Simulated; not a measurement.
Consider CaSe in the rock salt structure (space group Fm-3m, No. 225).

```
CELL_PARAMETERS angstrom
      0.00000     2.93425     2.93425
      2.93425     0.00000     2.93425
      2.93425     2.93425     0.00000
ATOMIC_POSITIONS crystal
  Ca 0.00000 0.00000 0.00000
  Se 0.50000 0.50000 0.50000
```

Cartesian axes are those of the cell as printed.

The values are results of PBEsol/PAW, no spin-orbit coupling, not measurements.

Strains are applied to the cell and any free atomic positions relax; under biaxial strain the out-of-plane vector relaxes too.

One change was made to it. Results:

The valence-band top at Γ (three highest levels, from the VBM) goes from 0.00, 0.00, 0.00 eV to 0.00, -0.23, -0.23 eV; the pressure (mean of the normal stresses, compression positive) goes from zero to -1.49 GPa; the volume per atom rises by 0.77 Å³, from 25.26 Å³ to 26.03 Å³; the electron mass becomes 1.4 mₑ along k, 0.28 mₑ across (at X) (base: 1.4 mₑ along k, 0.27 mₑ across (at X)).

### Question
Name the change that was made.
A) biaxial strain +1.25 %, plane normal [111], relaxed out of plane
B) biaxial strain +2.50 %, plane normal [111], relaxed out of plane
C) biaxial strain −1.25 %, plane normal [111], relaxed out of plane

### Answer
B, biaxial strain +2.50 %, plane normal [111], relaxed out of plane. For comparison, the valence-band top at Γ in the other runs: biaxial strain +1.25 %, plane normal [111], relaxed out of plane gives 0.00, -0.12, -0.12 eV; biaxial strain −1.25 %, plane normal [111], relaxed out of plane gives 0.00, 0.00, -0.13 eV.

The levels and masses belong to the bands next to the band gap. Masses are band curvatures over ±0.01 Å⁻¹ around the edge. Along k means along the line from Γ to the band edge. No phonon test of stability was made.
